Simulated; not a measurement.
The reference is AlAs in the zinc blende structure (space group F-43m, No. 216; a = 5.728 Å).

(Cell as relaxed with PBE.)

Levels (PAW): PBE (420 eV, no spin-orbit coupling); PBEsol (420 eV, spin-orbit coupling left out).

Each level relaxes its own structure.

```tsv
base	PBE	PBEsol
volume per atom	23.50 Å³	22.84 Å³
lattice parameter a	5.728 Å	5.675 Å
band gap	1.50 eV	1.34 eV
```

Now apply this change: full substitution Al → P, then cell and atoms are relaxed.

| quantity | PBE | PBEsol |
|---|---|---|
| shortest interatomic distance | 2.536 Å | (withheld) |
| band gap | zero | (withheld) |

### Question
Predict the PBEsol column.

### Answer

- shortest interatomic distance, PBEsol: 2.494 Å
- band gap, PBEsol: zero

PBE's shortest interatomic distance lies 0.0415 Å above PBEsol's (1.7 %); the two agree on the band gap. Neither level is exact; PBEsol is the comparison here, not a measurement.

Whether these cells are dynamically stable was not tested. As relaxed here, AsP is a hypothetical phase, not in the database extracts checked. The final runs are not spin-polarised.
